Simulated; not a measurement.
Starting geometry of a relaxation of a model of amorphous Te26O31, as a machine-learned potential (CHGNet) left it. It is a model cell: composition and starting density were chosen by hand, and all elements were melted together. Formal charges leave 42 electrons over.

```xyz
57
Lattice="10.8373 0.0000 0.0000 0.0000 10.8373 0.0000 0.0000 0.0000 10.8373" Properties=species:S:1:pos:R:3 pbc="T T T"
Te     5.4110     2.6618     0.5475
Te     5.2929     5.6767     3.8243
Te    10.3257     7.8806     4.0800
Te     0.5014     2.7685     7.6083
Te     2.4657     7.0920     4.7340
Te     8.1842     7.2518     0.2781
Te     3.0335     4.2713     1.1693
Te     7.2033     0.6747     1.8273
Te     7.8804    10.2220     6.4186
Te     3.8334     0.2455    10.7254
Te     6.3257     6.1913     6.4018
Te     0.4569     3.4344     2.8382
Te     2.1498     7.6232     8.3483
Te     9.8513     5.9645     8.0248
Te     7.0839     3.1402     7.7915
Te     2.7241     3.5246     9.3891
Te    10.8172    10.7484     1.8481
Te     5.5161     7.1867    10.3924
Te     5.7997     9.4911     3.1222
Te     9.5235     3.9332    10.6610
Te     8.1540     4.8391     3.7741
Te     4.8502     2.1429     5.3292
Te     1.4270     0.5210     5.0570
Te    10.5064    10.1000     8.9258
Te     4.4772    10.3730     7.9266
Te     3.8075     8.5243     1.3583
O      9.1108     7.5322     9.4736
O      1.4355     8.6871     4.9064
O      9.7377     3.6989     4.0342
O      8.9635    10.3958     2.0234
O      8.6269     0.3030     7.8790
O      6.1533     9.6171     7.3238
O      3.1735     9.0051     7.3349
O      8.0988     5.1149     5.6864
O     10.4451     0.2174    10.5723
O     10.6286     5.2818     9.7464
O      8.7623     8.6007     6.4745
O      0.6634     0.5123     7.9010
O     10.8132     8.4582     2.3702
O     10.7203     0.1607     3.9454
O      6.4055     2.4603     9.4016
O     10.5854     1.9699     1.7865
O      8.9620     6.5065     3.2857
O      2.6360     6.5075     6.5106
O      0.7288     2.2988     5.7278
O      4.1073     0.4822     6.2424
O      2.4154     1.4237     3.7814
O      5.0718     3.1416     6.9295
O      0.3447     7.3964     7.6306
O      1.3847     9.0788     9.4208
O      6.6492     1.7601     5.1904
O      6.6943     5.0379     8.0245
O      8.8924     3.6972     8.7453
O      0.1895     4.6770     7.0584
O      8.1389     5.1753     0.2994
O      0.7374     6.2891     4.2078
O     10.5899     4.6280     1.5214
```

All values below come from PBE, scalar-relativistic without spin-orbit coupling (plane waves to 420 eV, PAW). Sampling: one k-point at (1/4, 1/4, 1/4); Fermi-Dirac width 0.1 eV; no spin polarisation. The cell may change its volume and shape.

Neighbours within Te-Te 3.23 Å, Te-O 2.72 Å, O-O 1.58 Å count as bonded. Two cations that share two anions don't count as bonded, nor two that share one unless they lie closer than Te-Te 2.95 Å.

What does the relaxation do?

The energy falls by 114 meV/atom in 75 steps, and the largest force component goes from 1.38 to 0.025 eV/Å. The run converged. The volume changes by +2.9 %, to 1309.7 Å³ (the energy change holds a step of up to some meV/atom where a fresh plane-wave basis is taken at the new cell). Stress components of up to 0.1 GPa stay. Mean coordination at one set of cut-offs (Te counts both its Te and its O neighbours): Te 3.42 to 3.38, O 1.97 to 2.06. A later run seeded with moments lost them.

Which 12 atoms move most, and how (Å, apart from the cell's own change and a common shift)?


```
atom     dx     dy     dz
----  -----  -----  -----
Te7    1.04  -0.55   2.17
O48    0.42  -1.46   0.75
O35    1.43  -0.71   0.15
O27   -0.18   0.98   0.95
Te11   0.14   0.23   1.25
Te10  -0.93   0.70   0.28
Te24   0.94  -0.64   0.29
O37   -0.32  -0.11  -1.12
Te19  -0.43   1.03   0.11
O50    0.89  -0.41  -0.55
Te13   0.29  -0.44  -0.95
Te16  -1.04  -0.15   0.15
```
